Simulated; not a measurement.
Consider WSe2 in the 2H-MoS2 type structure (space group P6_3/mmc, No. 194; a = 3.231 Å, c = 12.411 Å).

Modification: the layers are restacked (two layers a cell, second turned by 180° and shifted by [0, 0], start P6_3/mmc; shifts [u, v] are in units of the layer's in-plane vectors (at 120° in hexagonal layers), while a₁, a₂ are such vectors taken at 60°) and relaxed. This stacking is the 2H stacking itself, with the same cell and energy as the parent, so the values below are those of ordinary 2H-WSe2.

Levels (PAW): PBEsol-D3(BJ) (420 eV, spin-orbit coupling left out); r2SCAN (500 eV, no SOC); HSE06 (420 eV, no spin-orbit coupling); PBEsol+SOC (420 eV, spin-orbit coupling included).

One geometry, relaxed with PBEsol-D3(BJ), under each level:

The valence-band top lists the three highest levels at Γ (Kramers pairs under SOC), from the VBM.

| level | band gap | valence-band top at Γ |
|---|---|---|
| PBEsol-D3(BJ) | 0.67 eV | 0.00, -0.78, -1.48 eV |
| r2SCAN | 0.83 eV | – |
| HSE06 | 1.14 eV | – |
| PBEsol+SOC | 0.60 eV | 0.00, -0.87, -1.36 eV |

The other levels were not relaxed again; they use the same geometry. HSE06 gaps are upper bounds (no full band path). Differences between runs with and without spin-orbit coupling are approximate. With W present, leaving out spin-orbit coupling can shift gaps and masses markedly. No symmetry-breaking start was tried, so stability is untested.
